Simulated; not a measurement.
By PBEsol, the system below comes out a metal.

```yaml
crystal:
  lattice:
    - [2.85971, 0.00000, 0.00000]
    - [0.00000, 2.85971, 0.00000]
    - [0.00000, 0.00000, 2.85971]
  atoms:
    - { symbol: Al, position: [0.50000, 0.50000, 0.50000] }
    - { symbol: Ni, position: [0.00000, 0.00000, 0.00000] }
```

Space group of this cell: Pm-3m, CsCl type. The cell is taken as given.

Calculation: PBEsol (plane waves, PAW).

Varied: the period of the mesh across the current. Costs are rough processor-time ratios of whole runs on one shared host; the tightest setting serves as the reference and is not exact either. The current runs along the normal of (001).

| setting | rough cost against the tightest | ballistic conductance per area (both spins) (× 10¹⁵ S/m²) |
|---|---|---|
| 10×10 | about 1/10 | 1.01 |
| 14×14 | about 1/10 | 1.00 |
| 24×24 | about 1/5 | 1.00 |
| 40×40 | about 1/3 | 1.00 |
| 70×70 | 1 | ? |

Question: Estimate from the trend what the tightest setting gives. Which is the loosest setting from which on the ballistic conductance per area (both spins) stays within 0.050 × 10¹⁵ S/m² of that, and at what cost?

Answer: The tightest setting gives 0.99 × 10¹⁵ S/m². 10×10 suffices; its cost against the tightest setting's is about 1/10. Every setting of the series meets this tolerance; the loosest misses by 0.020 × 10¹⁵ S/m².
